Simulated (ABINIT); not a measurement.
A self-consistent single point of SnO2 (P4_2/mnm, 6 atoms in the cell) with ABINIT

Method of the run: PBE, norm-conserving pseudopotentials (PseudoDojo nc-sr-05 PBE standard) (plane waves; ABINIT).

The input file:

```
# SnO2, PseudoDojo nc-sr-05 PBE standard
pp_dirpath "./"
pseudos "Sn.upf, O.upf"
acell 3*1.0
rprim
         9.0582302133    0.0000000000    0.0000000000
         0.0000000000    9.0582302133    0.0000000000
         0.0000000000    0.0000000000    6.0976643240
natom 6
ntypat 2
znucl 50 8
typat 1 1 2 2 2 2
xcart
         4.5291151067    4.5291151067    3.0488321620
         0.0000000000    0.0000000000    0.0000000000
         1.7575684083    7.3006618050    3.0488321620
         7.3006618050    1.7575684083    3.0488321620
         6.2866835149    6.2866835149    0.0000000000
         2.7715466984    2.7715466984    0.0000000000
ecut 42 Ha
occopt 3
tsmear 0.02 eV
nband 34
kptopt 1
ngkpt 4 4 5
nshiftk 1
shiftk 0 0 0
nstep 60
tolvrs 1.0e-12
prtwf 0
prtden 0
```

Output (repeated stretches shortened):

```
 Symmetries : space group P4_2/m n m (#136); Bravais tP (primitive tetrag.)

 -outvars: echo values of preprocessed input variables --------
            acell      1.0000000000E+00  1.0000000000E+00  1.0000000000E+00 Bohr
             ecut      4.20000000E+01 Hartree
              ixc     -101130
         kptrlatt        4    0    0      0    4    0      0    0    5
          kptrlen      3.04883216E+01
            natom           6
            nband          34
            ngfft          54      54      36
             nkpt          18
            nstep          60
             nsym          16
           ntypat           2
           occopt           3
            rprim      9.0582302133E+00  0.0000000000E+00  0.0000000000E+00
                       0.0000000000E+00  9.0582302133E+00  0.0000000000E+00
                       0.0000000000E+00  0.0000000000E+00  6.0976643240E+00
          spgroup         136
           tolvrs      1.00000000E-12
           tsmear      7.34986508E-04 Hartree
            typat      1  1  2  2  2  2
             xred      5.0000000000E-01  5.0000000000E-01  5.0000000000E-01
                       2.7599589281E-12  2.7599589281E-12  0.0000000000E+00
                       1.9403000000E-01  8.0597000000E-01  5.0000000000E-01
                       8.0597000000E-01  1.9403000000E-01  5.0000000000E-01
                       6.9403000000E-01  6.9403000000E-01  0.0000000000E+00
                       3.0597000000E-01  3.0597000000E-01  0.0000000000E+00
            znucl       50.00000    8.00000

== DATASET  1 ==================================================================

 Real(R)+Recip(G) space primitive vectors, cartesian coordinates (Bohr,Bohr^-1):
 R(1)=  9.0582302  0.0000000  0.0000000  G(1)=  0.1103968  0.0000000  0.0000000
 R(2)=  0.0000000  9.0582302  0.0000000  G(2)=  0.0000000  0.1103968  0.0000000
 R(3)=  0.0000000  0.0000000  6.0976643  G(3)=  0.0000000  0.0000000  0.1639972
 Unit cell volume ucvol=  5.0032272E+02 bohr^3
 Angles (23,13,12)=  9.00000000E+01  9.00000000E+01  9.00000000E+01 degrees

 getcut: wavevector=  0.0000  0.0000  0.0000  ngfft=  54  54  36
         ecut(hartree)=     42.000   => boxcut(ratio)=   2.02371

12 -101130 3 -1 1640                          pspcod,pspxc,lmax,lloc,mmax
     nproj     2     2     2     2

12 -101130 2 -1 936                           pspcod,pspxc,lmax,lloc,mmax
     nproj     2     2     1     0

   7.02839911E+03                                ecore*ucvol(ha*bohr**3)

_setup2: Arith. and geom. avg. npw (full set) are    6504.063    6504.051

--- !BeginCycle
solver: {iscf: 7, nstep: 60, nline: 4, wfoptalg: 0, }
tolerances: {tolvrs: 1.00E-12, }
...

     iter   Etot(hartree)      deltaE(h)  residm     vres2
 ETOT  1  -223.10782514038    -2.231E+02 2.368E-01 1.020E+03
 ETOT  2  -223.52354939984    -4.157E-01 1.736E-02 8.701E+02
 ETOT  3  -223.85357747062    -3.300E-01 1.394E-02 2.281E+01
 ETOT  4  -223.85972191201    -6.144E-03 6.944E-03 9.124E-01
 ETOT  5  -223.85991387385    -1.920E-04 4.030E-03 1.319E-01
 ETOT  6  -223.85994856607    -3.469E-05 1.831E-03 2.038E-03
 ETOT  7  -223.85994881434    -2.483E-07 1.297E-03 1.191E-05
 ETOT  8  -223.85994881527    -9.301E-10 1.146E-03 1.578E-06
 ETOT  9  -223.85994881553    -2.593E-10 4.925E-04 7.985E-09
 ETOT 10  -223.85994881553    -4.547E-13 4.664E-04 4.362E-10
 ETOT 11  -223.85994881554    -8.413E-12 2.001E-04 2.233E-11
 ETOT 12  -223.85994881554     4.007E-12 3.214E-04 5.599E-13

 At SCF step   12       vres2   =  5.60E-13 < tolvrs=  1.00E-12 =>converged.

 Cartesian components of stress tensor (hartree/bohr^3)
  sigma(1 1)= -9.49749060E-05  sigma(3 2)=  0.00000000E+00
  sigma(2 2)= -9.49749060E-05  sigma(3 1)=  0.00000000E+00
  sigma(3 3)= -1.01912260E-04  sigma(2 1)=  0.00000000E+00

 ----iterations are completed or convergence reached----

 reduced coordinates (array xred) for    6 atoms
       0.500000000003      0.500000000003      0.500000000000
       0.000000000003      0.000000000003      0.000000000000
       0.194030000001      0.805970000004      0.500000000000
       0.805970000004      0.194030000001      0.500000000000
       0.694030000001      0.694030000001      0.000000000000
       0.305970000004      0.305970000004      0.000000000000
 cartesian forces (eV/Angstrom) at end:
    1     -0.00000000000000    -0.00000000000000    -0.00000000000000
    2     -0.00000000000000    -0.00000000000000    -0.00000000000000
    3     -0.02949894496360     0.02949894496360    -0.00000000000000
    4      0.02949894496360    -0.02949894496360    -0.00000000000000
    5     -0.02949894496360    -0.02949894496360    -0.00000000000000
    6      0.02949894496360     0.02949894496360    -0.00000000000000
 frms,max,avg= 1.9665963E-02 2.9498945E-02   0.000E+00  0.000E+00  0.000E+00 e/A
 length scales=  1.000000000000  1.000000000000  1.000000000000 bohr
              =  0.529177208590  0.529177208590  0.529177208590 angstroms
 Fermi (or HOMO) energy (hartree) =   0.08511   Average Vxc (hartree)=  -0.41384
 Eigenvalues (hartree) for nkpt=  18  k points:
 kpt#   1, nband= 34, wtk=  0.01250, kpt=  0.0000  0.0000  0.0000 (reduced coord)
  -0.70493   -0.67971   -0.67182   -0.67070   -0.67070   -0.66794   -0.66676   -0.66403
  -0.66357   -0.66357   -0.61823   -0.55333   -0.55333   -0.49389   -0.22585   -0.07604
  -0.07604   -0.07182   -0.03936   -0.00351   -0.00243    0.02289    0.02289    0.04178
   0.04178    0.06963    0.10061    0.28378    0.29531    0.29531    0.44404    0.44805
   0.49984    0.49990
      occupation numbers for kpt#   1
   2.00000    2.00000    2.00000    2.00000    2.00000    2.00000    2.00000    2.00000
   2.00000    2.00000    2.00000    2.00000    2.00000    2.00000    2.00000    2.00000
   2.00000    2.00000    2.00000    2.00000    2.00000    2.00000    2.00000    2.00000
   2.00000    2.00000    0.00000    0.00000    0.00000    0.00000    0.00000    0.00000
   0.00000    0.00000
 prteigrs : prtvol=0 or 1, do not print more k-points.

--- !EnergyTerms
comment             : Components of total free energy in Hartree
kinetic             :  1.39963573769979E+02
hartree             :  5.01571163124287E+01
xc                  : -6.11536249900089E+01
Ewald energy        : -1.51969807591017E+02
psp_core            :  1.40477313844256E+01
local_psp           : -1.24807263032226E+02
non_local_psp       : -9.00976746691200E+01
internal            : -2.23859948815538E+02
'-kT*entropy'       : -5.68458963500043E-13
total_energy        : -2.23859948815538E+02
total_energy_eV     : -6.09153899809957E+03
band_energy         : -1.88014256627537E+01
...

-Cartesian components of stress tensor (GPa)         [Pressure=  2.8623E+00 GPa]
- sigma(1 1)= -2.79425773E+00  sigma(3 2)=  0.00000000E+00
- sigma(2 2)= -2.79425773E+00  sigma(3 1)=  0.00000000E+00
- sigma(3 3)= -2.99836170E+00  sigma(2 1)=  0.00000000E+00

 Calculation completed.
```

The run converged in 12 iterations.

The starting cell comes from a database of computed structures (which also holds hypothetical and non-ambient phases and stackings), without a prior relaxation at this level. Its lattice was rescaled by a random factor within 2.5 % of one.

Cost on one core of a shared machine: roughly 7 min.
